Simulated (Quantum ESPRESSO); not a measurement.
## Input and output of a self-consistent single point for GeO₂ (P4_2/mnm, 6 atoms in the cell) (Quantum ESPRESSO)

Level of theory: PBE, PseudoDojo standard norm-conserving (PBE) pseudopotentials (plane waves; Quantum ESPRESSO).

This input was run:

```fortran
&control
   calculation = 'scf'
   prefix = 'scf'
   outdir = './tmp/'
   pseudo_dir = './'
   tprnfor = .true.
   tstress = .true.
/
&system
   ibrav = 6
   A = 4.330349000
   C = 2.823007000
   nat = 6
   ntyp = 2
   ecutwfc = 85
   occupations = 'smearing'
   smearing = 'fermi-dirac'
   degauss = 0.0036749
/
&electrons
   conv_thr = 1.0d-10
/
ATOMIC_SPECIES
Ge    72.6300  Ge.upf
O     15.9990  O.upf
ATOMIC_POSITIONS angstrom
Ge    2.165174500    2.165174500    1.411503500
Ge    0.000000000    0.000000000    0.000000000
O     3.006258186    3.006258186    0.000000000
O     1.324090814    1.324090814    0.000000000
O     3.489265314    0.841083686    1.411503500
O     0.841083686    3.489265314    1.411503500
K_POINTS automatic
4 4 6  0 0 0
```

Output (repeated stretches shortened):

```
     G-vector sticks info
     --------------------
     sticks:   dense  smooth     PW     G-vecs:    dense   smooth      PW
     Sum        1793    1793    545                37831    37831    6121

     bravais-lattice index     =            6
     lattice parameter (alat)  =       8.1832  a.u.
     unit-cell volume          =     357.2353 (a.u.)^3
     number of atoms/cell      =            6
     number of atomic types    =            2
     number of electrons       =        52.00
     number of Kohn-Sham states=           31
     kinetic-energy cutoff     =      85.0000  Ry
     charge density cutoff     =     340.0000  Ry
     scf convergence threshold =      1.0E-10
     mixing beta               =       0.7000
     number of iterations used =            8  plain     mixing
     Exchange-correlation= PBE
                           (   1   4   3   4   0   0   0)

     crystal axes: (cart. coord. in units of alat)
               a(1) = (   1.000000   0.000000   0.000000 )
               a(2) = (   0.000000   1.000000   0.000000 )
               a(3) = (   0.000000   0.000000   0.651912 )

     reciprocal axes: (cart. coord. in units 2 pi/alat)
               b(1) = (  1.000000  0.000000  0.000000 )
               b(2) = (  0.000000  1.000000  0.000000 )
               b(3) = (  0.000000  0.000000  1.533949 )

     ./Ge.upf
     Pseudo is Norm-conserving + core correction, Zval = 14.0
     Using radial grid of 1560 points,  6 beta functions with:

     ./O.upf
     Pseudo is Norm-conserving + core correction, Zval =  6.0
     Using radial grid of  936 points,  5 beta functions with:

     atomic species   valence    mass     pseudopotential
     Ge               14.00    72.63000     Ge( 1.00)
     O                 6.00    15.99900     O ( 1.00)

     16 Sym. Ops., with inversion, found ( 8 have fractional translation)

   Cartesian axes

     site n.     atom                  positions (alat units)
         1        Ge     tau(   1) = (   0.5000000   0.5000000   0.3259561  )
         2        Ge     tau(   2) = (   0.0000000   0.0000000   0.0000000  )
         3        O      tau(   3) = (   0.6942300   0.6942300   0.0000000  )
         4        O      tau(   4) = (   0.3057700   0.3057700   0.0000000  )
         5        O      tau(   5) = (   0.8057700   0.1942300   0.3259561  )
         6        O      tau(   6) = (   0.1942300   0.8057700   0.3259561  )

     number of k points=    24  Fermi-Dirac smearing, width (Ry)=  0.0037
                       cart. coord. in units 2pi/alat
        k(    1) = (   0.0000000   0.0000000   0.0000000), wk =   0.0208333
        k(    2) = (   0.0000000   0.0000000   0.2556582), wk =   0.0416667
        k(    3) = (   0.0000000   0.0000000   0.5113164), wk =   0.0416667
   [... 21 lines left out ...]

     Dense  grid:    37831 G-vectors     FFT dimensions: (  50,  50,  32)

     Initial potential from superposition of free atoms

     starting charge      51.9983, renormalised to      52.0000

     Self-consistent Calculation

     iteration #  1     ecut=    85.00 Ry     beta= 0.70
     Davidson diagonalization with overlap
     ethr =  1.00E-02,  avg # of iterations =  2.8

     total energy              =    -489.06055994 Ry
     estimated scf accuracy    <       1.31009379 Ry

     iteration #  2     ecut=    85.00 Ry     beta= 0.70
     Davidson diagonalization with overlap
     ethr =  2.52E-03,  avg # of iterations =  2.2

     total energy              =    -489.47998822 Ry
     estimated scf accuracy    <       0.73816330 Ry

     iteration #  3     ecut=    85.00 Ry     beta= 0.70
     Davidson diagonalization with overlap
     ethr =  1.42E-03,  avg # of iterations =  2.0

     total energy              =    -489.61135917 Ry
     estimated scf accuracy    <       0.00502527 Ry

   [... 4 blocks of this kind left out ...]

     iteration #  8     ecut=    85.00 Ry     beta= 0.70
     Davidson diagonalization with overlap
     ethr =  3.67E-09,  avg # of iterations =  2.1

     total energy              =    -489.61364580 Ry
     estimated scf accuracy    <          4.8E-09 Ry

     iteration #  9     ecut=    85.00 Ry     beta= 0.70
     Davidson diagonalization with overlap
     ethr =  9.16E-12,  avg # of iterations =  5.0

     End of self-consistent calculation

          k = 0.0000 0.0000 0.0000 (  4711 PWs)   bands (ev):

   -12.6439 -12.3724 -12.1937 -12.1913 -12.1913 -12.0888 -12.0836 -12.0544
   -12.0544 -12.0336  -9.4368  -6.1785  -6.1785  -5.1835   1.5928   6.3631
     6.3631   6.9690   7.2088   8.6746   9.6070  10.0147  10.0147  11.2479
    11.2479  12.1043  14.6949  18.3869  19.5363  19.5363  22.8564

          k = 0.0000 0.0000 0.2557 (  4703 PWs)   bands (ev):

   -12.5644 -12.2963 -12.2866 -12.2866 -12.1667 -12.0944 -12.0767 -12.0742
   -12.0742 -12.0336  -9.1340  -5.8748  -5.8748  -5.2651   1.5306   6.4574
     6.6881   6.6881   7.4362   7.5143   8.8021   8.8101   8.8101  11.1434
    11.1434  11.7925  16.1066  19.4304  20.9612  20.9612  21.6758

   [... 22 blocks of this kind left out ...]

     the Fermi energy is    13.5131 ev

!    total energy              =    -489.61364580 Ry
     estimated scf accuracy    <          4.5E-11 Ry
     smearing contrib. (-TS)   =      -0.00000000 Ry
     internal energy E=F+TS    =    -489.61364580 Ry

     The total energy is F=E-TS. E is the sum of the following terms:
     one-electron contribution =    -146.98100806 Ry
     hartree contribution      =     118.01072420 Ry
     xc contribution           =    -121.71772859 Ry
     ewald contribution        =    -338.92563336 Ry

     convergence has been achieved in   9 iterations

     Forces acting on atoms (cartesian axes, Ry/au):

     atom    1 type  1   force =     0.00000000    0.00000000   -0.00000000
     atom    2 type  1   force =     0.00000000    0.00000000    0.00000000
     atom    3 type  2   force =     0.00927901    0.00927901   -0.00000000
     atom    4 type  2   force =    -0.00927901   -0.00927901    0.00000000
     atom    5 type  2   force =    -0.00927901    0.00927901   -0.00000000
     atom    6 type  2   force =     0.00927901   -0.00927901   -0.00000000

     Total force =     0.026245     Total SCF correction =     0.000004

          total   stress  (Ry/bohr**3)                   (kbar)     P=      266.23
   0.00167083   0.00000000   0.00000000          245.79        0.00        0.00
   0.00000000   0.00167083   0.00000000            0.00      245.79        0.00
   0.00000000   0.00000000   0.00208766            0.00        0.00      307.11

   JOB DONE.
```

The run converged in 9 iterations.

The starting cell comes from a database of computed structures (which also holds hypothetical and non-ambient phases and stackings), without a prior relaxation at this level. Its lattice was rescaled by a random factor within 2.5 % of one. With a pressure of about 27 GPa the cell is away from its equilibrium volume at this level.

Cost on one core of a shared machine: roughly 70 s.
